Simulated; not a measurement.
Take CdTe in the zinc blende structure (space group F-43m, No. 216; a = 6.618 Å) as the base.

(Cell as relaxed with PBE.)

Levels (PAW): PBE (420 eV, without spin-orbit coupling); PBEsol (420 eV, without spin-orbit coupling).

Each level relaxes its own structure.

| base | PBE | PBEsol |
|---|---|---|
| volume per atom | 36.23 Å³ | 34.16 Å³ |
| lattice parameter a | 6.618 Å | 6.489 Å |
| band gap | 0.59 eV | 0.65 eV |

Now apply this change: every Cd is replaced by Zn; the structure is relaxed again.

| quantity | PBE | PBEsol |
|---|---|---|
| band gap | 1.08 eV | 1.24 eV |
| volume per atom | 29.49 Å³ | 27.90 Å³ |
| shift of the gap caused by the change | +0.49 eV | +0.59 eV |

PBE's band gap lies 0.16 eV below PBEsol's; PBE's volume per atom lies 1.59 Å³ above PBEsol's (5.7 %); PBE's shift of the gap caused by the change lies 0.10 eV below PBEsol's. Neither level is exact; PBEsol is the comparison here, not a measurement.

Spin-orbit coupling, missing from the scalar runs, can matter with Te. Stability against distortions was not tested.
